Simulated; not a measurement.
1T (CdI2-type) MgI2 was calculated with revPBE (PAW).

Numerical settings: plane-wave cutoff 520 eV, 12×12×6 k mesh (along the axes of the cell as run), Fermi–Dirac smearing 0.01 eV, scalar-relativistic PAW data made under PBE.

Response to compression and expansion:

Shape and atoms are relaxed at each volume.

```
V (Å³/atom)  P (GPa)  direct gap at Γ (eV)  smallest gap on the k mesh (eV)  c (Å)
-----------  -------  --------------------  -------------------------------  -----
47.263          0.02                 3.870                            3.751  9.002
48.248          0.02                 3.877                            3.752  9.190
49.232          0.00                 3.883                            3.754  9.367
50.217         -0.01                 3.889                            3.755  9.548
51.202          0.00                 3.898                            3.755  9.740
```

The fundamental gap (3.75 eV at 49.232 Å³/atom, where the relaxation stopped on a very flat energy curve, with added k points) lies elsewhere than Γ–Γ.

Note: revPBE has no dispersion term and barely binds these layers. The relaxation began at 34.1 Å³/atom and swelled to 49.2 Å³/atom, far above the volume of real MgI2. The series therefore changes the spacing between nearly separate layers, at pressures that are zero within the residual stress, and doesn't show how the gap of the real crystal responds to compression.

Spin–orbit coupling is not included; with these elements it can move the gap by several tenths of an eV or more.

The program is a quantum-chemistry and plane-wave code.
